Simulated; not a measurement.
# Response to strain in MgO

Consider MgO in the rock salt structure (space group Fm-3m, No. 225; a = 4.2141 Å). Axes: x, y, z lie along the cube axes.

Strains are applied to the cell and any free atomic positions relax; under biaxial strain the out-of-plane vector relaxes too.

Computed with PBEsol, scalar-relativistic without spin-orbit coupling.

Candidates:
(a) biaxial strain −0.83 %, plane normal [111], relaxed out of plane
(b) biaxial strain −2.50 %, plane normal [111], relaxed out of plane
(c) biaxial strain +1.25 %, plane normal [111], relaxed out of plane
(d) biaxial strain +1.67 %, plane normal [111], relaxed out of plane

Task: Order them by out-of-plane strain, highest first.

Result: (b) biaxial strain −2.50 %, plane normal [111], relaxed out of plane (+0.87 %), (a) biaxial strain −0.83 %, plane normal [111], relaxed out of plane (+0.29 %), (c) biaxial strain +1.25 %, plane normal [111], relaxed out of plane (-0.44 %), (d) biaxial strain +1.67 %, plane normal [111], relaxed out of plane (-0.58 %)

No phonon test of stability was made.
